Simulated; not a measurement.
**Short convergence ladders for LaNi2B2C (I4mm, 6 atoms in the cell)**

```
CELL_PARAMETERS angstrom
     -1.87976     1.87976     4.88465
      1.87976    -1.87976     4.88465
      1.87976     1.87976    -4.88465
ATOMIC_POSITIONS crystal
  La 0.00512 0.00512 0.00000
  Ni 0.75000 0.25000 0.50000
  Ni 0.25000 0.75000 0.50000
  B  0.34813 0.34813 0.00000
  B  0.65187 0.65187 0.00000
  C  0.50000 0.50000 0.00000
```

Base method: PBEsol, default PAW files made with PBE (plane waves).

Base settings: basis.ecutwfc = 30.9 Ry; kpoints.mp_grid.grid = 12 12 12; hamiltonian.xc = pbesol; hamiltonian.pseudopotentials = {kind: paw} (the program's default PAW files); scf.occupations.method = fermi_dirac; scf.occupations.width = 0.0073 Ry.

The count of work is k-points × plane waves × bands × iterations; it is no time. Core times come from one kind of shared machine, to one figure; runs under 30 s give none.

**The k-point mesh at a smearing width of 0.02 eV**

In this ladder: scf.occupations.width = 0.0015 Ry.

Only quantities that move along the ladder and can be compared are tabulated.

| kpoints.mp_grid.grid | free energy less the last step's (meV/atom) | pressure (GPa) | largest difference of a force vector from the last step's (eV/Å) | count of work / last | core time / last (rough) |
|---|---|---|---|---|---|
| 4 4 4 | 1.24 | -1.48 | 0.011 | 0.012 | – |
| 5 5 5 | 0.69 | -1.49 | 0.177 | 0.017 | – |
| 6 6 6 | -2.32 | -1.59 | 0.007 | 0.028 | – |
| 9 9 9 | 0.38 | -1.58 | 0.005 | 0.071 | – |
| 13 13 13 | 0.14 | -1.58 | 0.009 | 0.18 | 0.2 |
| 20 20 20 | -0.06 | -1.56 | 0.004 | 0.60 | 0.6 |
| 24 24 24 | 0.00 | -1.55 | 0.000 | 1.0 | 1 |

Coarsest kpoints.mp_grid.grid that holds the pressure within 0.05 GPa of the last step, with all finer ones: 6 6 6, at 0.028 of the last step's count of work; the step before is off by 0.07 GPa.

Coarsest kpoints.mp_grid.grid that holds the forces within 0.02 eV/Å of the last step, with all finer ones: 6 6 6, at 0.028 of the last step's count of work; the step before is off by 0.18 eV/Å.

Coarsest kpoints.mp_grid.grid that holds the free energy within 2 meV/atom of the last step, with all finer ones: 9 9 9, at 0.071 of the last step's count of work; the step before is off by 2.3 meV/atom.

**The width of Gaussian smearing**

In this ladder: kpoints.mp_grid.grid = 20 20 20; scf.occupations.method = gaussian.

Narrow widths need finer meshes than wide ones, so the last steps can hold mesh noise.

Only energies are tabulated for this ladder.

| scf.occupations.width | free energy less the last step's (meV/atom) | energy extrapolated to zero width less the last step's (meV/atom) | core time / last (rough) |
|---|---|---|---|
| 0.0735 Ry | -92.92 | 9.15 | 1 |
| 0.0367 Ry | -21.91 | -0.66 | 1 |
| 0.022 Ry | -7.48 | -0.06 | 1 |
| 0.0073 Ry | 0.00 | 0.00 | 1 |

Widest scf.occupations.width that holds the free energy within 5 meV/atom: not settled: the last two steps still differ by 7.5 meV/atom, over half the tolerance, so the ladder does not show it.

Widest scf.occupations.width that holds the energy extrapolated to zero width within 1 meV/atom of the last step, with all finer ones: 0.0367 Ry; the step before is off by 9.2 meV/atom.

The extrapolation to zero width removes most of the smearing's effect on the energy.

On the base run: the starting cell comes from a database of computed structures (which also holds hypothetical and non-ambient phases and stackings), without a prior relaxation at this level. Its lattice was rescaled by up to half a per cent. One atom was moved a little off its site on purpose. Spin polarisation is off. The program's pressure includes its estimate of the finite-basis (Pulay) stress.

Left out of this page: 2 runs of the series outside the window shown, repeating another row's setting, or not comparable.

Keys are those of the program.
